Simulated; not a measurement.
Start of a relaxation of Al(As,N) alloy cell Al8As5N3 (zinc blende start), prepared with a machine-learned potential:

```yaml
crystal:
  lattice:
    - [0.00000, 5.21880, 5.21880]
    - [5.21880, 0.00000, 5.21880]
    - [5.30503, 5.30503, -0.08623]
  atoms:
    - { symbol: Al, position: [0.01469, 0.02601, 0.93330] }
    - { symbol: Al, position: [0.95944, 0.04048, 0.54064] }
    - { symbol: Al, position: [0.00503, 0.50503, 0.98491] }
    - { symbol: Al, position: [0.95944, 0.45944, 0.54064] }
    - { symbol: Al, position: [0.52601, 0.02601, 0.93330] }
    - { symbol: Al, position: [0.48195, 0.98195, 0.55414] }
    - { symbol: Al, position: [0.52601, 0.51469, 0.93330] }
    - { symbol: Al, position: [0.54048, 0.45944, 0.54064] }
    - { symbol: As, position: [0.12766, 0.10681, 0.13787] }
    - { symbol: N, position: [0.10435, 0.13460, 0.62645] }
    - { symbol: As, position: [0.12766, 0.62766, 0.13787] }
    - { symbol: As, position: [0.13464, 0.63464, 0.59607] }
    - { symbol: As, position: [0.61663, 0.11663, 0.15010] }
    - { symbol: N, position: [0.63460, 0.13460, 0.62645] }
    - { symbol: As, position: [0.60681, 0.62766, 0.13787] }
    - { symbol: N, position: [0.63460, 0.60435, 0.62645] }
```

These are PBE (plane waves to 420 eV, PAW) values and carry that method's errors. Spin–orbit coupling is left out. Its k-point mesh 4×4×4, Fermi–Dirac width 0.01 eV.

Held fixed: nothing of the cell; free forces relaxed under 0.03 eV/Å.

### Question
What does it relax into, and how much energy is released?

### Answer
The energy falls by 0.358 eV, and the end has space group R3m, which the start had and the run cannot lower.

```yaml
crystal:
  lattice:
    - [0.00000, 5.21983, 5.21983]
    - [5.21983, 0.00000, 5.21983]
    - [5.27302, 5.27302, -0.05318]
  atoms:
    - { symbol: Al, position: [0.01378, 0.02070, 0.94482] }
    - { symbol: Al, position: [0.96515, 0.03509, 0.53460] }
    - { symbol: Al, position: [0.00494, 0.50494, 0.98518] }
    - { symbol: Al, position: [0.96515, 0.46515, 0.53460] }
    - { symbol: Al, position: [0.52070, 0.02070, 0.94482] }
    - { symbol: Al, position: [0.48400, 0.98400, 0.54799] }
    - { symbol: Al, position: [0.52070, 0.51378, 0.94482] }
    - { symbol: Al, position: [0.53509, 0.46515, 0.53460] }
    - { symbol: As, position: [0.12653, 0.11631, 0.13063] }
    - { symbol: N, position: [0.09888, 0.13504, 0.63105] }
    - { symbol: As, position: [0.12653, 0.62653, 0.13063] }
    - { symbol: As, position: [0.13220, 0.63220, 0.60340] }
    - { symbol: As, position: [0.61996, 0.11996, 0.14012] }
    - { symbol: N, position: [0.63504, 0.13504, 0.63105] }
    - { symbol: As, position: [0.61631, 0.62653, 0.13063] }
    - { symbol: N, position: [0.63504, 0.59888, 0.63105] }
```
